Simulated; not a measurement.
```yaml
crystal:
  lattice:
    - [8.68410, 0.00000, 0.00000]
    - [-4.34205, 7.52065, 0.00000]
    - [0.00000, 0.00000, 33.64000]
  atoms:
    - { symbol: Se, position: [0.23865, 0.04775, 0.25852] }
    - { symbol: Se, position: [0.38064, 0.47444, 0.25810] }
    - { symbol: Se, position: [0.52556, 0.90620, 0.25810] }
    - { symbol: Se, position: [0.66667, 0.33333, 0.25855] }
    - { symbol: Se, position: [0.80910, 0.76135, 0.25852] }
    - { symbol: Se, position: [0.95225, 0.19090, 0.25852] }
    - { symbol: Se, position: [0.09380, 0.61936, 0.25810] }
    - { symbol: Mo, position: [0.18962, 0.23729, 0.30824] }
    - { symbol: Mo, position: [0.33333, 0.66667, 0.30724] }
    - { symbol: Mo, position: [0.47708, 0.09537, 0.30834] }
    - { symbol: Mo, position: [0.61830, 0.52292, 0.30834] }
    - { symbol: Mo, position: [0.76271, 0.95233, 0.30824] }
    - { symbol: Mo, position: [0.90463, 0.38170, 0.30834] }
    - { symbol: Mo, position: [0.04767, 0.81038, 0.30824] }
    - { symbol: Se, position: [0.23914, 0.04802, 0.35838] }
    - { symbol: Se, position: [0.37827, 0.47634, 0.35736] }
    - { symbol: Se, position: [0.52366, 0.90193, 0.35736] }
    - { symbol: Se, position: [0.66667, 0.33333, 0.35865] }
    - { symbol: Se, position: [0.80888, 0.76086, 0.35838] }
    - { symbol: Se, position: [0.95198, 0.19112, 0.35838] }
    - { symbol: Se, position: [0.09807, 0.62173, 0.35736] }
    - { symbol: Bi, position: [0.00000, 0.00000, 0.44999] }
    - { symbol: Bi, position: [0.98852, 0.48366, 0.45067] }
    - { symbol: Bi, position: [0.49514, 0.01148, 0.45067] }
    - { symbol: Bi, position: [0.51634, 0.50486, 0.45067] }
    - { symbol: Bi, position: [0.84533, 0.67046, 0.50243] }
    - { symbol: Bi, position: [0.82513, 0.15467, 0.50243] }
    - { symbol: Bi, position: [0.33333, 0.66667, 0.49768] }
    - { symbol: Bi, position: [0.32954, 0.17487, 0.50243] }
    - { symbol: Bi, position: [0.66292, 0.82695, 0.57493] }
    - { symbol: Bi, position: [0.66667, 0.33333, 0.57518] }
    - { symbol: Bi, position: [0.17305, 0.83597, 0.57493] }
    - { symbol: Bi, position: [0.16403, 0.33708, 0.57493] }
    - { symbol: Bi, position: [0.00000, 0.00000, 0.62448] }
    - { symbol: Bi, position: [0.99938, 0.50388, 0.62618] }
    - { symbol: Bi, position: [0.50450, 0.00062, 0.62618] }
    - { symbol: Bi, position: [0.49612, 0.49550, 0.62618] }
    - { symbol: Bi, position: [0.83333, 0.66667, 0.70016] }
    - { symbol: Bi, position: [0.83333, 0.16667, 0.70016] }
    - { symbol: Bi, position: [0.33333, 0.66667, 0.70026] }
    - { symbol: Bi, position: [0.33333, 0.16667, 0.70016] }
    - { symbol: Bi, position: [0.66667, 0.83333, 0.75120] }
    - { symbol: Bi, position: [0.66667, 0.33333, 0.75115] }
    - { symbol: Bi, position: [0.16667, 0.83333, 0.75120] }
    - { symbol: Bi, position: [0.16667, 0.33333, 0.75120] }
```

The numbers are results of PBE+D3(BJ) (plane waves to 420 eV, PAW), not measurements. Spin–orbit coupling is left out; the runs are not spin-polarised; with elements this heavy it can move edges by tenths of an eV. Its k-point mesh 5×5×1, Fermi–Dirac width 0.05 eV. A dipole correction is on.

### Question
Name the layers and their stacking, and give its binding and band alignment.

### Answer
Bi-slab (2×2) on MoSe2 (√7×√7), started at antiparallel, no shift (MoSe2 trigonal-prismatic (1H); layers strained to one cell); the local minimum reached from a spacing of 2.9 Å, and another start can end elsewhere.
- step of the vacuum level across the stack (top less bottom): -0.20 eV
- in-plane strain of Bi-slab against the same thin slab relaxed alone: -2.0 %
- interaction energy of the frozen layers: -28.7 meV/Å²
- interaction energy without the D3 term at this geometry: +2.8 meV/Å²
- work functions of the lower and upper faces: 4.04 and 3.84 eV
- electron and hole barriers of MoSe2, by shifting the isolated sheet's edges rigidly with the potential inside it: 0.31 and 1.25 eV
- work function of the free Bi-slab face: 3.83 eV
- electron barrier by the Schottky–Mott rule, from the layers frozen as in the stack: 0.11 eV
